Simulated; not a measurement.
Start of a relaxation of (ZnSe)5/(ZnTe)1 zinc blende (110) superlattice on ZnSe:

```xyz
12
Lattice="4.0540 0.0000 0.0000 0.0000 5.7322 0.0000 0.0000 0.0000 12.4260" Properties=species:S:1:pos:R:3 pbc="T T T"
Zn     0.0000     0.0000     0.0000
Se     2.0270     1.4330     0.0000
Zn     2.0270     2.8661     2.0270
Se     0.0000     4.2991     2.0270
Zn     0.0000     0.0000     4.0540
Se     2.0270     1.4330     4.0540
Zn     2.0270     2.8661     6.0809
Se     0.0000     4.2991     6.0809
Zn     0.0000     0.0000     8.1079
Se     2.0270     1.4330     8.1079
Zn     2.0270     2.8661    10.2670
Te     0.0000     4.2991    10.2670
```

Method: PBE (plane waves to 420 eV, PAW). Scalar-relativistic, without spin–orbit coupling. Its k-point mesh 6×4×2, Fermi–Dirac width 0.01 eV.

Held fixed: cell quantities a, b, angles; free forces relaxed under 0.02 eV/Å.

Task: What does it relax into, and how much energy is released?

Result: The energy falls by 0.153 eV, and the end has space group Pmm2, which the start had and the run cannot lower.

```xyz
12
Lattice="4.0540 0.0000 0.0000 0.0000 5.7322 0.0000 0.0000 0.0000 12.4394" Properties=species:S:1:pos:R:3 pbc="T T T"
Zn     0.0000     0.0264     0.0501
Se     2.0270     1.4412    -0.0067
Zn     2.0270     2.8841     2.0192
Se     0.0000     4.3083     2.0451
Zn     0.0000     0.0188     4.0583
Se     2.0270     1.4521     4.0583
Zn     2.0270     2.8841     6.0975
Se     0.0000     4.3083     6.0716
Zn     0.0000     0.0264     8.0666
Se     2.0270     1.4412     8.1234
Zn     2.0270     2.6879    10.2781
Te     0.0000     4.3158    10.2781
```
